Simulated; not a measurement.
Consider a periodic stack without vacuum, fluorite-type CoSi2 (1 1 1) on zinc-blende ZnS (1 1 1) (film strained to the substrate, started from cuts of the bulks and a machine-learned relaxation; of A or B type as the cell shows): substrate slab S5Zn5, film Co3Si6, surface cells [[0, -1], [1, -1]] and [[1, 0], [0, 1]], film strained by +1.6 and +1.6 %, outermost planes Zn/S and Si/Si as cut, which need not be the usual terminations and can put a slab off its formula. Its start:

```
CELL_PARAMETERS angstrom
      3.84919     0.00000     0.04933
      1.92460     3.33350     0.00979
      1.44729    -1.50099    25.38303
ATOMIC_POSITIONS crystal
  S  0.25499 0.48158 0.06925
  S  0.50179 0.81579 0.19305
  S  0.74120 0.20663 0.31745
  S  0.99050 0.61484 0.44160
  S  0.24205 0.03302 0.56401
  Zn 0.93027 0.17343 0.02979
  Zn 0.18998 0.47028 0.16242
  Zn 0.42918 0.85743 0.28689
  Zn 0.67814 0.26431 0.40987
  Zn 0.92784 0.68171 0.53569
  Co 0.49579 0.48205 0.69216
  Co 0.74658 0.87408 0.81209
  Co 0.98765 0.25431 0.93314
  Si 0.18041 0.13524 0.66519
  Si 0.80871 0.83123 0.72080
  Si 0.43323 0.52600 0.78063
  Si 0.05801 0.21492 0.84051
  Si 0.68091 0.90668 0.90067
  Si 0.30331 0.60492 0.95731
```

The start was prepared with a machine-learned potential, and the result is one local minimum, with the in-plane cell held and forces under 0.04 eV/Å; the film can end far from its bulk form.

Method: PBE (plane waves to 420 eV, PAW). No spin–orbit coupling; the runs are not spin-polarised; PBE gaps are too small against experiment. Its k-point mesh 9×9×1, Fermi–Dirac width 0.05 eV.

**Question.** Predict the relaxed interface.

**Answer.** interface area: 12.8 Å²
period: 24.98 Å
gaps between the outermost planes at the two interfaces: 2.31 and 1.99 Å
S–Si contacts across the interfaces within 1.22 times the sum of covalent radii: 1, mean 2.31 Å
Co–Zn contacts across the interfaces within 1.22 times the sum of covalent radii: 1, mean 2.53 Å
estimate of the barrier: withheld, since the two interfaces are unlike
slope of the mean potential energy in the substrate: -5.8 MV/cm × e
